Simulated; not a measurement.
Cl on the 1x1 (0001) surface of Ti3Al (cut with top plane Al + 3 Ti), one in a 1x1 cell, energies for each (28.7 Å²). Energies are against ½ Cl2(g), without zero-point or thermal terms; each row is named by its start.

Host crystal: Ti3Al, a metal or without a clear band gap (PBE).

These are PBE (plane waves to 420 eV, PAW) values and carry that method's errors.

Model: 17-atom slab, 7.1 Å thick at the start under the adsorbate (thin: gaps and levels are the slab's own), 6x6x1 mesh, Fermi-Dirac 0.1 eV, dipole correction, 8 atoms held, the rest relaxed; each run with such symmetry as its start has; no spin, no spin-orbit, no U, no dispersion correction.

A negative adsorption energy means that the adsorbate is more stable on the surface than in its reference. Starts that drift may end in the same place. Heights count from the host atoms within 0.3 Å of the top one.

| starting site | E_ads (eV) | height (Å) | nearest host atom (Å) | bonded to | Δ work function (eV) | lateral drift (Å) |
|---|---|---|---|---|---|---|
| top Al | ? | 2.30 | Al 2.27 | Al | 0.39 | 0.0 |
| top Ti | -3.57 | 1.82 | Ti 2.53 | 3 Ti | 0.03 | 1.7 |
| hollow Al-Ti-Ti over Ti at depth 2.3 Å | -3.57 | 1.82 | Ti 2.53 | 3 Ti | 0.03 | 1.6 |
| hollow Al-Ti-Ti | -3.48 | 1.87 | Ti 2.49 | 3 Ti | 0.03 | 1.7 |
| bridge Ti-Ti (span 3.0 Å) | -3.57 | 1.82 | Ti 2.52 | 3 Ti | 0.03 | 0.8 |

Task: What belongs in the gaps?

Result: 
- top Al, E_ads (eV): -1.70
